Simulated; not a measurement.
## cubic SrHfO3 (1 1 0) on zinc-blende GaAs (1 1 0), 2 anions of the cut taken off so that formal charges cancel (film strained to the substrate, started from cuts of the bulks and a machine-learned relaxation; slabs As8Ga8 and Sr3Hf3O9, both on their formulas)

A periodic stack without vacuum, cubic SrHfO3 (1 1 0) on zinc-blende GaAs (1 1 0), 2 anions of the cut taken off so that formal charges cancel (film strained to the substrate, started from cuts of the bulks and a machine-learned relaxation; slabs As8Ga8 and Sr3Hf3O9, both on their formulas): substrate slab As8Ga8, film Sr3Hf3O9, surface cells [[0, -1], [1, -1]] and [[1, 0], [1, 1]], film strained by -2.1 and -2.1 %, outermost planes AsGa/AsGa and O/O as cut, which need not be the usual terminations.

The start was prepared with a machine-learned potential, and the result is one local minimum, with the in-plane cell held and forces under 0.04 eV/Å; the film can end far from its bulk form.

Level used: PBE (plane waves to 420 eV, PAW). Spin–orbit coupling is left out; PBE gaps are too small against experiment. The k-point mesh is 7×4×1, the Fermi–Dirac width 0.05 eV.

- interface area: 23.3 Å²
- period: 25.59 Å
- heights between the nearest atoms of the two slabs at the two interfaces: 1.52 and 1.47 Å
- As–Sr contacts across the interfaces within 1.22 times the sum of covalent radii: 2, mean 3.13 Å
- Ga–Sr contacts across the interfaces within 1.22 times the sum of covalent radii: 2, mean 3.58 Å
- Ga–O contacts across the interfaces within 1.22 times the sum of covalent radii: 2, mean 1.96 Å
- Ga–Hf contacts across the interfaces within 1.22 times the sum of covalent radii: 1, mean 3.23 Å
- PBE gap of the stack on the mesh, by band count: 0.63 eV
- spin-polarised check at this geometry: falls back to no moment
- band offsets: not given, since the film is too thin to average or its bulk reference is missing

```
CELL_PARAMETERS angstrom
      4.06199     0.00063    -0.08279
      4.06381     5.74485     0.04614
     -1.55951    -0.84704    25.61010
ATOMIC_POSITIONS crystal
  As 0.35571 0.37801 0.01716
  As 0.36771 0.90912 0.10090
  As 0.40762 0.41037 0.17938
  As 0.44539 0.91377 0.25917
  As 0.48292 0.41721 0.33831
  As 0.52109 0.92032 0.41801
  As 0.55385 0.42815 0.49649
  As 0.61634 0.90927 0.58034
  Ga 0.61846 0.15785 0.09958
  Ga 0.60415 0.63756 0.02519
  Ga 0.69520 0.16371 0.25872
  Ga 0.65791 0.66029 0.17978
  Ga 0.77093 0.17021 0.41750
  Ga 0.73299 0.66723 0.33849
  Ga 0.85988 0.16134 0.57130
  Ga 0.80382 0.67902 0.49825
  Sr 0.02607 0.55011 0.67354
  Hf 0.01191 0.07639 0.69607
  O  0.73310 0.32531 0.63974
  O  0.50734 0.08505 0.70416
  Sr 0.53624 0.10925 0.80696
  Hf 0.54715 0.59330 0.79853
  O  0.85222 0.26960 0.76117
  O  0.36347 0.73820 0.72308
  O  0.04565 0.59704 0.80277
  Sr 0.07446 0.62140 0.90981
  Hf 0.11183 0.08910 0.91440
  O  0.27518 0.89116 0.84675
  O  0.77757 0.39862 0.87023
  O  0.61365 0.08159 0.90421
  O  0.41225 0.80586 0.95971
```
